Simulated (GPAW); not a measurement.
**Predicting one run from its neighbours: the energy against the cutoff, AlN (F-43m, 2 atoms in the cell)**

```
AlN
1.0
    0.00000     2.15953     2.15953
    2.15953     0.00000     2.15953
    2.15953     2.15953     0.00000
Al N
1 1
Direct
  0.00000   0.00000   0.00000
  0.75000   0.75000   0.75000
```

Computed with LDA (Perdew-Wang 92), GPAW PAW datasets LDA (gpaw-data 1.0.1) (plane waves; GPAW).

Base settings: mode = pw; ecut = 900 eV; xc = LDA; kpts = 9 9 9; mesh shift (steps) = 0 0 0; occupations.name = fixed-uniform; nbands = -6; convergence.forces = 0.001 eV/Å; convergence.bands = -4; symmetry.symmorphic = false.

The last step of the ladder, which sets the zero, is ecut = 1800 eV.

The starting cell comes from a database of computed structures (which also holds hypothetical and non-ambient phases and stackings), without a prior relaxation at this level. Its lattice was rescaled by a random factor within 2.5 % of one.

An empirical form for the window shown: the miss falls exponentially with the largest wave vector, which goes as √cutoff: ln(ΔF) = a + b·√cutoff.

| ecut | √cutoff (√eV) | F less the last step's (meV/atom) | ln of it |
|---|---|---|---|
| 450 eV | 21.213 | 587.53 | 6.376 |
| 540 eV | 23.238 | 204.00 | 5.318 |
| 630 eV | 25.100 | 65.84 | 4.187 |
| 720 eV | 26.833 | ? | ? |
| 810 eV | 28.460 | 6.00 | 1.792 |

**Question.** Fit the line to the 4 rows given and predict the withheld one.

**Answer.** Means: x̄ = 24.503, ȳ = 4.4183. Σ(x − x̄)(y − ȳ) = -18.11 and Σ(x − x̄)² = 28.44, so b = -0.6368 and a = ȳ − b·x̄ = 20.022; ΔF halves for each 1.09 in √cutoff. The largest residual of the fitted rows is 0.15. At x = 26.833 the line gives 2.935, that is 18.8 meV/atom. The run gave 19.45 meV/atom, a miss of 0.65 meV/atom (3 %). The table is a window of a longer ladder. The rows were chosen because the form fits them, the withheld one included, so this shows the method and is no test of the form.

Left out of this page: 5 runs of the series outside the window shown, repeating another row's setting, or not comparable.
